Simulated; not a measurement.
**Step by step: formation energy of Pt_Mo in Mo (bcc, Im-3m)**

Subject: the formation energy of Pt_Mo in Mo (bcc, Im-3m). Reaction: 63 Mo (bcc) + Pt (fcc) → cell A.

A: a supercell of 64 sites of Mo (bcc, Im-3m) with Pt on a Mo site (14 Mo at 2.79–3.11 Å); spin state with PBE: run without spin.

The program with PAW potentials; structures come from PBE relaxations, nuclei static, no net charge. The program runs with its default PAW set. Other levels take these structures. The lattices are those relaxed with PBE, so at other levels the solids can be strained, which adds to the spread. Larger cells are relaxed from a start prepared with the learned potential CHGNet, on a coarser mesh till forces fall under 0.03 eV/Å, which some starts already meet. A dispersion term (D3(BJ), or D4 for r2SCAN) was computed beside these levels and is taken off wherever the name lacks it. The runs are scalar-relativistic, without spin-orbit coupling. Mesh and cell size may move defect energies by 0.1 eV or more. Cell A has symmetry Im-3m within 0.02 Å and got no random move, so less symmetric positions, which may lie lower, weren't tried.

Total energies of the cells in eV, at zero smearing width. They compare only within one column; the weights balance every element.

```csv
cell,atoms,weight,PBE,r2SCAN+D4
A: Mo:Pt_Mo,64,+1,-324752.26912,-325507.92299
Mo (bcc),64,−63/64,-317185.64310,-317939.04921
Pt (fcc),1,−1,-12523.01641,-12537.02840
```

PBE: (-324752.26912) − 63/64 × (-317185.64310) − (-12523.01641) = 0.365 eV.

r2SCAN+D4: (-325507.92299) − 63/64 × (-317939.04921) − (-12537.02840) = 0.357 eV.

What follows from the PBE value: With the reservoirs of the reaction as written, and without entropy terms or charged states, the share of sites that hold the defect in equilibrium is exp(−0.36 eV/k_BT) = 0.015 at 1000 K.
